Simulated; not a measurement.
Start from Mg$_{2}$Sn (space group Fm-3m, No. 225; a = 6.818 Å; relaxed with 0.1 eV smearing). Axes: x, y, z lie along the cube axes.

Calculations: PBE, without spin-orbit coupling.

Before the change:

| Property | Value |
|---|---|
| Volume per atom | 26.41 Å³ |

It is then changed as follows: compressive biaxial strain of 2.31 % in the plane normal to [001], as in epitaxy on a mismatched substrate; the out-of-plane cell vector and the atoms relax.

### Question
What happens to the volume per atom?

### Answer
The volume per atom decreases by 0.784 Å³ to 25.62 Å³.

### Question
How does this affect the in-plane stress?

### Answer
The mean in-plane stress (compression positive) amounts to +2.0 GPa.

### Question
What happens to the energy relative to the base?

### Answer
The energy goes up by 7.2 meV/atom.

Stability against distortions was not tested.
